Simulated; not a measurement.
Starting structure for the (110) surface of bcc Mo, one row in 4 of the top plane missing (bottom of the slab: a bare face, its two planes held).

```
CELL_PARAMETERS angstrom
      2.73735     0.00000     0.00000
     -3.64980    10.32319     0.00000
      0.00000     0.00000    27.50000
ATOMIC_POSITIONS crystal
  Mo 0.50000 0.12500 0.29681
  Mo 0.50000 0.37500 0.29681
  Mo 0.50000 0.62500 0.29681
  Mo 0.50000 0.87500 0.29681
  Mo 0.00000 0.25000 0.37809
  Mo 0.00000 0.50000 0.37809
  Mo 0.00000 0.75000 0.37809
  Mo 0.00000 0.00000 0.37809
  Mo 0.50000 0.37500 0.45936
  Mo 0.50000 0.62500 0.45936
  Mo 0.50000 0.87500 0.45936
  Mo 0.50000 0.12500 0.45936
  Mo 0.00000 0.50000 0.54064
  Mo 0.00000 0.75000 0.54064
  Mo 0.00000 0.00000 0.54064
  Mo 0.00000 0.25000 0.54064
  Mo 0.50000 0.62500 0.62191
  Mo 0.50000 0.87500 0.62191
  Mo 0.50000 0.12500 0.62191
  Mo 0.50000 0.37500 0.62191
  Mo 0.00000 0.00000 0.70319
  Mo 0.00000 0.25000 0.70319
  Mo 0.00000 0.50000 0.70319
```

Calculation: PBE (plane waves to 420 eV, PAW).

Slab: 23 atoms, 11.2 Å thick at the start with caps and adatoms (thin: gaps and levels are the slab's own); k 14x4x1, smearing 0.1 eV, dipole-corrected; 8 atoms held, the rest relaxed; symmetry of the start imposed; no spin, no spin-orbit, no U. Held atoms (counted from 1): 1, 2, 3, 4, 5, 6, 7, 8.

Problem. Which atoms move most when this structure relaxes, how far, and what energy is gained?

Solution. the energy falls by 0.46 eV. In PBE it is, or lies within 0.01 eV a 1x1 cell of, the lowest of the 2 structures of its composition computed so far; subsurface sites and larger cells were not tried. Moves over a fifth of the largest (Å, atoms counted from 1):

| atom | Δx | Δy | Δz |
|---|---|---|---|
| Mo21 | 0.04 | 0.10 | -0.19 |
| Mo23 | -0.04 | -0.10 | -0.19 |
| Mo22 | 0.00 | 0.00 | -0.11 |
| Mo17 | -0.01 | 0.04 | 0.03 |
| Mo18 | 0.01 | -0.04 | 0.03 |

Path of the relaxation:

| step | E − E_final (eV) | largest force component (eV/Å) |
|---|---|---|
| 1 | 0.460 | 1.393 |
| 2 | 0.061 | 0.694 |
| 3 | 0.011 | 0.113 |
| 4 | 0.001 | 0.052 |
| 5 | 0.001 | 0.061 |
| 6 | 0.000 | 0.014 |
| 7 | 0.000 | 0.014 |
